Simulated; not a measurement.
Seebeck coefficient (μV/K, mean over directions) of n-type BeS (F-43m) against carrier density, PBEsol, rigid bands run with an electronic-structure code. Computed gap 2.91 eV; densities at which minority carriers matter at this gap, or further valleys turn the trend, are left out. Conductivity mass 0.37 mₑ (harmonic mean over directions), N_c = 2.0e19 cm⁻³ at 300 K.

```
electron density       300 K       500 K
----------------  ----------  ----------
1e16 cm⁻³               -866        -933
1e17 cm⁻³               -668        -735
1e18 cm⁻³               -470        -536
3e18 cm⁻³               -376        -442
1e19 cm⁻³               -275  (withheld)
3e19 cm⁻³               -188        -249
1e20 cm⁻³               -107        -157
3e20 cm⁻³         (withheld)         -90
1e21 cm⁻³                -26  (withheld)
```

Problem. Complete the blanks.

Solution. 
- 1e19 cm⁻³, 500 K: -340
- 3e20 cm⁻³, 300 K: -56
- 1e21 cm⁻³, 500 K: -44

Rigid bands with a gap fixed in temperature, one relaxation time for all states, no polarons or phonon drag, and whether or not such doping can be reached. Spin-orbit coupling is left out.
